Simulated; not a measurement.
Consider KTaO3 in the cubic perovskite structure (space group Pm-3m, No. 221).

```
KTaO3
1.0
    3.98530     0.00000     0.00000
    0.00000     3.98530     0.00000
    0.00000     0.00000     3.98530
K Ta O
1 1 3
Direct
  0.00000   0.00000   0.00000
  0.50000   0.50000   0.50000
  0.50000   0.00000   0.50000
  0.00000   0.50000   0.50000
  0.50000   0.50000   0.00000
```

Cartesian axes are those of the cell as printed.

Level of theory: PBEsol (PAW, scalar-relativistic without spin-orbit coupling).

Base values:

| Property | Value |
|---|---|
| Shortest interatomic distance | 1.993 Å |

The change: tensor shear ε_xy = +1.33 % (engineering shear γ = 0.0266), atoms relaxed at fixed cell.

Task: What happens to the shortest interatomic distance?

Result: The shortest interatomic distance is still 1.993 Å.

Task: How does this affect the stress?

Result: The stress (xx, yy, zz, yz, xz, xy; compression positive) amounts to (0.03, 0.03, 0.02, 0.00, 0.00, -2.65) GPa.

Task: What does the calculation give for the energy relative to the base after the change?

Result: The energy grows by 2.8 meV/atom.

The cells carry an imposed strain or load. No phonon test of stability was made.
